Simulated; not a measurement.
CaMg2Bi2, response to strain

The parent structure is CaMg₂Bi₂ (space group P-3m1, No. 164).

```yaml
crystal:
  lattice:
    - [4.73465, 0.00000, 0.00000]
    - [-2.36733, 4.10033, 0.00000]
    - [0.00000, 0.00000, 7.59767]
  atoms:
    - { symbol: Ca, position: [0.00000, 0.00000, 0.00000] }
    - { symbol: Mg, position: [0.66667, 0.33333, 0.37108] }
    - { symbol: Mg, position: [0.33333, 0.66667, 0.62892] }
    - { symbol: Bi, position: [0.33333, 0.66667, 0.23711] }
    - { symbol: Bi, position: [0.66667, 0.33333, 0.76289] }
```

Cartesian axes are those of the cell as printed.

Strains are applied to the cell and any free atomic positions relax.

Levels (PAW): PBEsol (420 eV, scalar-relativistic without spin-orbit coupling); HSE06 (420 eV, spin-orbit coupling left out).

Band gaps by level, all at the geometries relaxed with PBEsol:

```csv
case,PBEsol,HSE06
base,0.52 eV,1.11 eV
isotropic strain −0.51 %,0.58 eV,[?]
uniaxial strain ε_zz = −5.91 %,0.26 eV,[?]
uniaxial strain ε_zz = −2.78 %,0.45 eV,[?]
```

Problem. Some entries are withheld; estimate them.

Solution. 
- isotropic strain −0.51 %, HSE06: 1.14 eV
- uniaxial strain ε_zz = −5.91 %, HSE06: 0.69 eV
- uniaxial strain ε_zz = −2.78 %, HSE06: 0.92 eV

Single points use the geometry relaxed with PBEsol. HSE06 was sampled on its mesh, a few special points and the semilocal edge points, so its gap is an upper bound. Spin-orbit coupling, missing from the scalar runs, can matter with Bi. No phonon test of stability was made.
